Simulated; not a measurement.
ZnSe under load (space group P6_3mc), PBEsol with spin-orbit coupling, rigid bands run with an electronic-structure code. Condition of this run: biaxial stress xx = yy = 2 GPa (compression positive) (the target of the relaxation). Band gap 1.15 eV, N_c = 8.27e17 cm⁻³ and N_v = 9.55e18 cm⁻³ at 300 K, conductivity masses along x (a = (3.92, 0.00, 0.00) Å; b = (-1.96, 3.39, 0.00) Å; c = (0.00, 0.00, 6.59) Å) of 0.113 mₑ (electrons) and 0.422 mₑ (holes). Take k_BT = 0.02585 eV.

**Question.** What thermal injection velocity √(2k_BT/πm) limits a ballistic channel along the direction named?

**Answer.** 1.60e7 cm/s for electrons and 8.28e6 cm/s for holes, a ratio of √(m_h/m_e) = 1.93, for dilute carriers.

**Question.** A film of it is 8 nm thick, with its normal along the direction named. Estimate the confinement energies in an infinite well.

**Answer.** ħ²π²/(2m t²) = 0.376 eV·nm²/(m/mₑ × t²) gives 52.0 meV for electrons and 13.9 meV for holes, so the gap would widen to about 1.22 eV. Finite barriers and nonparabolic bands lower this, and with several valleys or bands the heaviest mass along the normal sets the lowest level, not this average.

**Question.** Find the intrinsic carrier density and the intrinsic Fermi level.

**Answer.** n_i = √(N_c N_v) exp(−E_g/2k_BT) = 2.81e18 × exp(−22.24) = 6.2e8 cm⁻³. The level lies (k_BT/2) ln(N_v/N_c) = 32 meV from mid-gap (positive towards the conduction band). Each 0.1 eV added to the gap lowers n_i by a factor of 6.9.

Rigid bands with the computed gap; masses take one relaxation time for all states.
